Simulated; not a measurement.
Start of a relaxation of (Ga,Sc)2O3 alloy cell GaSc3O6 (beta-gallia start), prepared with a machine-learned potential:

```xyz
20
Lattice="0.0034 -6.4903 -0.0126 6.5101 -1.6259 -0.0300 -1.4937 3.2575 6.0557" Properties=species:S:1:pos:R:3 pbc="T T T"
Ga     3.4014     0.0911     4.2112
Sc     3.4270    -3.2011     4.0902
Sc     1.5975    -4.8819     1.9151
Sc     1.6568    -1.6097     1.9003
Sc     4.9909    -4.8718     1.2131
Ga     5.0289    -1.6564     1.2156
Sc     0.0041     0.0251     4.7748
Sc    -0.0406    -3.2496     4.7926
O     -1.1623     1.6233     4.4558
O     -1.0612    -1.5978     4.5062
O      6.0310    -6.5722     1.4810
O      6.0622    -3.2009     1.5156
O      3.6028    -4.8882     2.6985
O      3.6716    -1.7108     2.5229
O      1.5382    -0.0038     3.4301
O      1.4082    -3.2424     3.3818
O      1.9730    -6.4733     0.6353
O      1.8838    -3.2616     0.6442
O      3.1032     1.6110     5.4370
O      3.0815    -1.5156     5.3094
```

Computed with PBE (plane waves to 420 eV, PAW). Scalar-relativistic, without spin–orbit coupling. Its k-point mesh 4×4×4, Fermi–Dirac width 0.01 eV.

Held fixed: nothing of the cell; free forces relaxed under 0.03 eV/Å.

### Question
What does it relax into, and how much energy is released?

### Answer
The energy falls by 0.037 eV, and the end has space group P1.

```xyz
20
Lattice="0.0279 -6.5066 -0.0586 6.4966 -1.6548 -0.0665 -1.5248 3.3143 6.0541" Properties=species:S:1:pos:R:3 pbc="T T T"
Ga     3.3687     0.1177     4.1899
Sc     3.4217    -3.1965     4.0366
Sc     1.5971    -4.8814     1.8432
Sc     1.6358    -1.6102     1.8618
Sc     5.0044    -4.9214     1.1650
Ga     5.0083    -1.6950     1.1818
Sc    -0.0300     0.0930     4.7312
Sc    -0.0288    -3.1901     4.7373
O     -1.1693     1.7072     4.4711
O     -1.0445    -1.5488     4.4701
O      6.0179    -6.6258     1.4180
O      6.0317    -3.2431     1.4713
O      3.6004    -4.9009     2.6333
O      3.6474    -1.7235     2.4775
O      1.5162     0.0064     3.4158
O      1.4075    -3.2460     3.3253
O      2.0038    -6.4794     0.5887
O      1.8839    -3.2528     0.6072
O      3.0412     1.6376     5.4049
O      3.0836    -1.5173     5.2592
```
